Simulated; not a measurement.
# SrCoO3: alloy series

Start from SrCoO₃ in the cubic perovskite structure (space group Pm-3m, No. 221; a = 3.769 Å; ferromagnetic).

The other end (x = 1) is SrCuO$_{3}$ in the cubic perovskite structure (space group Pm-3m, No. 221; a model cell, its experimental status unchecked): 11.13 Å³/atom, gap zero; this end may not be an ambient phase.

Cu replaces a fraction x of Co; each row is one arrangement (x, atoms in the cell, starting space group or random), fully relaxed.

Calculations: PBEsol (plane waves to 420 eV, PAW, without spin-orbit coupling).

Notes on the quantities. deviation of the volume from the linear: Vegard-type) interpolation.

```tsv
change	shortest interatomic distance	largest site moment	deviation of the volume from the linear
base	3.562 bohr	1.69 μB	–
x(Cu) = 0.5, 10 atoms, P4/mmm (arrangement B: Co and Cu layers alternating along c)	3.444 bohr	1.71 μB	+0.5 %
x(Cu) = 0.5, 10 atoms, P4/mmm (arrangement A: Co and Cu columns along c)	3.489 bohr	1.69 μB	+0.7 %
x(Cu) = 0.5, 10 atoms, Fm-3m	(withheld)	(withheld)	(withheld)
```

Question: What belongs in the blanks?

Answer: 
- x(Cu) = 0.5, 10 atoms, Fm-3m, shortest interatomic distance: 3.514 bohr
- x(Cu) = 0.5, 10 atoms, Fm-3m, largest site moment: 1.62 μB
- x(Cu) = 0.5, 10 atoms, Fm-3m, deviation of the volume from the linear: +0.8 %

Each cell is one ordered arrangement of few atoms, which overstates ordering effects compared with a random alloy. Stability against distortions was not tested. No Hubbard U is applied and the magnetic state is the run's own (Sr2CoCuO6 ferromagnetic; SrCoO3 ferromagnetic; SrCuO3 not spin-polarised); other magnetic orders, and a spin-polarised SrCuO3, were not tried and can change the gap. Spin-polarised in the final run: Sr2CoCuO6 and base; the other runs are not. An odd electron count without spin: SrCuO3. Many cubic perovskites are stable only at high temperature; tilts and polar distortions were not tested.

The program is a code for electronic structure.
